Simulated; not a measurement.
The reference is InP in the wurtzite structure (space group P6_3mc, No. 186; a = 4.149 Å, c = 6.810 Å; a model cell, its experimental status unchecked).

Levels (PAW): PBEsol (420 eV, no spin-orbit coupling); r2SCAN (500 eV, no spin-orbit coupling); HSE06 (420 eV, no spin-orbit coupling).

At the geometry relaxed with PBEsol, these levels gave the following band gaps, in shuffled order: (a) 0.64 eV, (b) 1.19 eV, (c) 1.52 eV.

Question: Match each gap to its level.

Answer: (a) PBEsol; (b) r2SCAN; (c) HSE06.

Single points use the geometry relaxed with PBEsol. Stability against distortions was not tested. This is not the structure that InP has at room temperature and ambient pressure.
